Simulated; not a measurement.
# Predicting a run: zincblende GaN (F-43m), hydrostatic pressure (both signs)

Cell and atoms relaxed with PBEsol to each stress σ (compression positive); gaps by PBE with spin-orbit coupling, rigid bands (plane waves, PAW). Unloaded cell: a = b = c = 3.1806 Å, α = β = γ = 60.00°.

```tsv
σ (GPa)	ln(V/V₀) (%)	gap (eV)
0	0	1.752
-12.00	7.52	1.273
-8.00	4.71	1.452
-4.00	2.23	1.609
4.00	-2.03	1.883
16.00	-7.25	2.217
```

Task: Fit E_g = 1.752 eV + aσ + bσ² and ε = cσ + dσ² to the loaded rows by least squares.

Result: a = 0.0351 eV/GPa, b = -3.78e-04 eV/GPa²; c = -0.549 %/GPa, d = 0.00605 %/GPa².

Task: One run was withheld, at σ = 8.00 GPa. Predict its gap and its ln(V/V₀), then set them beside the run.

Result: E_g = 1.752 + (0.0351)(8.00) + (-3.78e-04)(8.00)² = 2.009 eV and ε = (-0.549)(8.00) + (0.00605)(8.00)² = -4.00 %. The run gave 2.002 eV and -3.90 %, misses of 0.007 eV and 0.10 percentage points.

Gaps are resolved to about 0.01 eV; third decimals are kept for the arithmetic. Every relaxation keeps the zincblende phase (space group F-43m under this load), so a transition, a distortion that breaks the symmetry or fracture can't show.

GaN (F-43m) is not the form stable at room temperature and pressure; it is a metastable, high-pressure, high- or low-temperature or hypothetical form.
